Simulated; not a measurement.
Starting geometry of a relaxation of a model of amorphous Si28C16N24 on rock-salt TiN (001), as a machine-learned potential (CHGNet) left it. It is a model cell: composition and starting density were chosen by hand.

```yaml
crystal:
  lattice:
    - [9.00904, 0.00000, 0.00000]
    - [0.00000, 9.00904, 0.00000]
    - [0.00000, 0.00000, 20.62628]
  atoms:
    - { symbol: N, position: [0.19154, 0.16092, 0.99966] }
    - { symbol: N, position: [0.18335, 0.49607, 0.01014] }
    - { symbol: N, position: [0.19023, 0.84025, 0.01518] }
    - { symbol: N, position: [0.51873, 0.17530, 0.01448] }
    - { symbol: N, position: [0.51541, 0.51088, 0.01341] }
    - { symbol: N, position: [0.52079, 0.83527, 0.01697] }
    - { symbol: N, position: [0.84535, 0.17862, 0.00892] }
    - { symbol: N, position: [0.85183, 0.50899, 0.01526] }
    - { symbol: N, position: [0.85432, 0.84194, 0.00990] }
    - { symbol: N, position: [0.02097, 0.00930, 0.11635] }
    - { symbol: N, position: [0.02106, 0.33861, 0.11637] }
    - { symbol: N, position: [0.02165, 0.67476, 0.11460] }
    - { symbol: N, position: [0.35510, 0.00878, 0.11456] }
    - { symbol: N, position: [0.35230, 0.33996, 0.11361] }
    - { symbol: N, position: [0.35259, 0.67395, 0.11584] }
    - { symbol: N, position: [0.68845, 0.00836, 0.11527] }
    - { symbol: N, position: [0.68650, 0.34258, 0.11432] }
    - { symbol: N, position: [0.68836, 0.67581, 0.11574] }
    - { symbol: N, position: [0.19027, 0.17357, 0.22175] }
    - { symbol: N, position: [0.18934, 0.50965, 0.21894] }
    - { symbol: N, position: [0.18983, 0.84563, 0.22200] }
    - { symbol: N, position: [0.52101, 0.17541, 0.22275] }
    - { symbol: N, position: [0.52121, 0.51038, 0.21992] }
    - { symbol: N, position: [0.52029, 0.84420, 0.22243] }
    - { symbol: N, position: [0.85620, 0.17529, 0.22014] }
    - { symbol: N, position: [0.85570, 0.51061, 0.22013] }
    - { symbol: N, position: [0.85664, 0.84411, 0.22179] }
    - { symbol: N, position: [0.01977, 0.00899, 0.33777] }
    - { symbol: N, position: [0.02240, 0.34206, 0.32087] }
    - { symbol: N, position: [0.02192, 0.67822, 0.32171] }
    - { symbol: N, position: [0.36509, 0.02130, 0.35256] }
    - { symbol: N, position: [0.35921, 0.34311, 0.32211] }
    - { symbol: N, position: [0.35521, 0.68244, 0.32538] }
    - { symbol: N, position: [0.69206, 0.00976, 0.31978] }
    - { symbol: N, position: [0.69360, 0.34746, 0.32027] }
    - { symbol: N, position: [0.69117, 0.67745, 0.32245] }
    - { symbol: Ti, position: [0.02555, 0.00185, 0.01810] }
    - { symbol: Ti, position: [0.00889, 0.33695, 0.01837] }
    - { symbol: Ti, position: [0.02110, 0.67302, 0.00351] }
    - { symbol: Ti, position: [0.36972, 0.99978, 0.00565] }
    - { symbol: Ti, position: [0.36015, 0.33547, 0.00730] }
    - { symbol: Ti, position: [0.35118, 0.67535, 0.01794] }
    - { symbol: Ti, position: [0.68080, 0.00907, 0.01220] }
    - { symbol: Ti, position: [0.67409, 0.35605, 0.00675] }
    - { symbol: Ti, position: [0.68515, 0.67454, 0.01776] }
    - { symbol: Ti, position: [0.19022, 0.17241, 0.11468] }
    - { symbol: Ti, position: [0.18639, 0.50669, 0.11544] }
    - { symbol: Ti, position: [0.18775, 0.84183, 0.11636] }
    - { symbol: Ti, position: [0.52052, 0.17594, 0.11533] }
    - { symbol: Ti, position: [0.51956, 0.50618, 0.11651] }
    - { symbol: Ti, position: [0.52053, 0.84386, 0.11782] }
    - { symbol: Ti, position: [0.85076, 0.17474, 0.11564] }
    - { symbol: Ti, position: [0.85460, 0.50905, 0.11589] }
    - { symbol: Ti, position: [0.85633, 0.84184, 0.11735] }
    - { symbol: Ti, position: [0.02253, 0.00853, 0.22109] }
    - { symbol: Ti, position: [0.02309, 0.34117, 0.21842] }
    - { symbol: Ti, position: [0.02196, 0.67937, 0.21906] }
    - { symbol: Ti, position: [0.35615, 0.01004, 0.21738] }
    - { symbol: Ti, position: [0.35584, 0.34047, 0.21761] }
    - { symbol: Ti, position: [0.35472, 0.67874, 0.21942] }
    - { symbol: Ti, position: [0.68767, 0.00940, 0.21998] }
    - { symbol: Ti, position: [0.68780, 0.34167, 0.21836] }
    - { symbol: Ti, position: [0.68916, 0.67937, 0.21949] }
    - { symbol: Ti, position: [0.18902, 0.18045, 0.32215] }
    - { symbol: Ti, position: [0.17957, 0.51081, 0.31721] }
    - { symbol: Ti, position: [0.18267, 0.84144, 0.32362] }
    - { symbol: Ti, position: [0.53743, 0.18072, 0.32851] }
    - { symbol: Ti, position: [0.52957, 0.51162, 0.31816] }
    - { symbol: Ti, position: [0.53338, 0.84651, 0.32493] }
    - { symbol: Ti, position: [0.85647, 0.18071, 0.31889] }
    - { symbol: Ti, position: [0.85626, 0.51162, 0.31810] }
    - { symbol: Ti, position: [0.84843, 0.84223, 0.32737] }
    - { symbol: Si, position: [0.48125, 0.43069, 0.58223] }
    - { symbol: Si, position: [0.34639, 0.39362, 0.40631] }
    - { symbol: Si, position: [0.83751, 0.86216, 0.92340] }
    - { symbol: Si, position: [0.49315, 0.23917, 0.46821] }
    - { symbol: Si, position: [0.75389, 0.32080, 0.48471] }
    - { symbol: Si, position: [0.28501, 0.61094, 0.66341] }
    - { symbol: Si, position: [0.66829, 0.78926, 0.48055] }
    - { symbol: Si, position: [0.02806, 0.95898, 0.42298] }
    - { symbol: Si, position: [0.57107, 0.06471, 0.77641] }
    - { symbol: Si, position: [0.99202, 0.24662, 0.60648] }
    - { symbol: Si, position: [0.17398, 0.17975, 0.91172] }
    - { symbol: Si, position: [0.41909, 0.30647, 0.70910] }
    - { symbol: Si, position: [0.99138, 0.55405, 0.55303] }
    - { symbol: Si, position: [0.39384, 0.56873, 0.79961] }
    - { symbol: Si, position: [0.29721, 0.08083, 0.70510] }
    - { symbol: Si, position: [0.71362, 0.65361, 0.73358] }
    - { symbol: Si, position: [0.34004, 0.67461, 0.41032] }
    - { symbol: Si, position: [0.57725, 0.88530, 0.63353] }
    - { symbol: Si, position: [0.33188, 0.12041, 0.57899] }
    - { symbol: Si, position: [0.32352, 0.92883, 0.84034] }
    - { symbol: Si, position: [0.13672, 0.45490, 0.92582] }
    - { symbol: Si, position: [0.36144, 0.96182, 0.43441] }
    - { symbol: Si, position: [0.05233, 0.17371, 0.49110] }
    - { symbol: Si, position: [0.75685, 0.03512, 0.50105] }
    - { symbol: Si, position: [0.01560, 0.88413, 0.84035] }
    - { symbol: Si, position: [0.82373, 0.21516, 0.92124] }
    - { symbol: Si, position: [0.94160, 0.53080, 0.69461] }
    - { symbol: Si, position: [0.59233, 0.38390, 0.83365] }
    - { symbol: C, position: [0.03654, 0.91640, 0.70916] }
    - { symbol: C, position: [0.27837, 0.81576, 0.65536] }
    - { symbol: C, position: [0.08646, 0.06491, 0.69821] }
    - { symbol: C, position: [0.72371, 0.03070, 0.90593] }
    - { symbol: C, position: [0.13090, 0.71322, 0.85127] }
    - { symbol: C, position: [0.60966, 0.67915, 0.65454] }
    - { symbol: C, position: [0.30561, 0.34917, 0.89751] }
    - { symbol: C, position: [0.29753, 0.53047, 0.57524] }
    - { symbol: C, position: [0.86831, 0.18425, 0.53732] }
    - { symbol: C, position: [0.36755, 0.94600, 0.63751] }
    - { symbol: C, position: [0.07504, 0.64268, 0.90579] }
    - { symbol: C, position: [0.76986, 0.85703, 0.74206] }
    - { symbol: C, position: [0.58852, 0.01831, 0.86797] }
    - { symbol: C, position: [0.92142, 0.88936, 0.75689] }
    - { symbol: C, position: [0.13161, 0.80272, 0.68458] }
    - { symbol: C, position: [0.28209, 0.72741, 0.82857] }
    - { symbol: N, position: [0.16020, 0.01925, 0.86500] }
    - { symbol: N, position: [0.43614, 0.26663, 0.62350] }
    - { symbol: N, position: [0.15316, 0.18112, 0.56562] }
    - { symbol: N, position: [0.39320, 0.08635, 0.49981] }
    - { symbol: N, position: [0.69440, 0.34639, 0.90123] }
    - { symbol: N, position: [0.09569, 0.65308, 0.68765] }
    - { symbol: N, position: [0.95545, 0.43400, 0.61892] }
    - { symbol: N, position: [0.58232, 0.37044, 0.51846] }
    - { symbol: N, position: [0.00778, 0.28672, 0.91000] }
    - { symbol: N, position: [0.83328, 0.89551, 0.44767] }
    - { symbol: N, position: [0.18241, 0.54041, 0.54129] }
    - { symbol: N, position: [0.99755, 0.17110, 0.68227] }
    - { symbol: N, position: [0.59372, 0.56459, 0.79793] }
    - { symbol: N, position: [0.49540, 0.81249, 0.43352] }
    - { symbol: N, position: [0.58164, 0.56692, 0.62073] }
    - { symbol: N, position: [0.66645, 0.95753, 0.71361] }
    - { symbol: N, position: [0.19916, 0.84646, 0.43161] }
    - { symbol: N, position: [0.38778, 0.00994, 0.77093] }
    - { symbol: N, position: [0.39810, 0.40821, 0.85332] }
    - { symbol: N, position: [0.34997, 0.48951, 0.72297] }
    - { symbol: N, position: [0.65597, 0.91316, 0.55182] }
    - { symbol: N, position: [0.66222, 0.16848, 0.44038] }
    - { symbol: N, position: [0.45828, 0.98092, 0.89594] }
    - { symbol: N, position: [0.57595, 0.25867, 0.76420] }
```

Level of theory: PBE, scalar-relativistic without spin-orbit coupling (plane waves to 420 eV, PAW). Sampling: a 2×2×1 Γ-centred mesh; Fermi-Dirac width 0.1 eV; no spin polarisation. The cell may change along c alone.

Neighbours within N-N 1.70 Å, N-Ti 2.64 Å, N-Si 2.12 Å, N-C 1.64 Å, Ti-Ti 3.12 Å, Ti-Si 2.78 Å, Ti-C 2.40 Å, Si-Si 2.60 Å, Si-C 2.19 Å, C-C 1.78 Å count as bonded. Two cations that share two anions don't count as bonded, nor two that share one unless they lie closer than Ti-Ti 3.04 Å, Ti-Si 2.71 Å, Ti-C 2.33 Å, Si-Si 2.38 Å, Si-C 2.00 Å, C-C 1.63 Å.

What does the relaxation do?

The energy falls by 53 meV/atom in 31 steps, and the largest force component goes from 2.24 to 0.022 eV/Å. Self-consistency was reached. The volume changes by -4.7 %, to 1594.9 Å³ (the energy change holds a step of up to some meV/atom where a fresh plane-wave basis is taken at the new cell). Stress components of up to 3.3 GPa stay. Mean coordination at one set of cut-offs (metal atoms count anions alone where O, N, F or Cl are present; crystal and film together): N 4.65 to 4.67, Ti 5.67 to 5.72, Si 3.82 to 3.79, C 3.25 to 3.25.

Which 6 atoms move most, and how (Å, apart from the cell's own change and a common shift)?


```tsv
atom	dx	dy	dz
Si74	-1.25	0.14	0.90
N131	-0.19	0.63	-0.71
Si79	-0.29	-0.33	0.64
Si76	-0.42	0.38	-0.34
Si85	-0.50	-0.15	-0.34
N138	0.56	-0.01	-0.15
```
